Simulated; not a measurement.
The reference is ZrSe2 in the CdI2 type structure (space group P-3m1, No. 164; a = 3.789 Å, c = 6.182 Å; layered, stacked along the Cartesian z axis).

Modification: a free-standing slab of 1 layer (3 atoms, 3 a layer) is cut normal to the stacking axis, with 15 Å of vacuum and the in-plane cell relaxed.

Levels (PAW): r2SCAN+rVV10 (500 eV, scalar-relativistic without spin-orbit coupling); HSE06+SOC (420 eV, spin-orbit coupling included).

The geometry is relaxed with r2SCAN+rVV10.

| Item | Result |
|---|---|
| r2SCAN+rVV10 band gap | 0.84 eV |
| r2SCAN+rVV10 valence-band top at Γ | 0.00, 0.00, -1.10 eV |

With HSE06+SOC at the same geometry, the band gap increases by 0.18 eV (0.84 eV → 1.02 eV); the valence-band top at Γ (three highest Kramers pairs, from the VBM) becomes 0.00, -0.31, -1.40 eV (r2SCAN+rVV10: 0.00, 0.00, -1.10 eV).

Single points use the geometry relaxed with r2SCAN+rVV10. HSE06 was sampled on its mesh, a few special points and the semilocal edge points, so its gap is an upper bound. The spin-orbit shifts are approximate. No phonon test of stability was made.
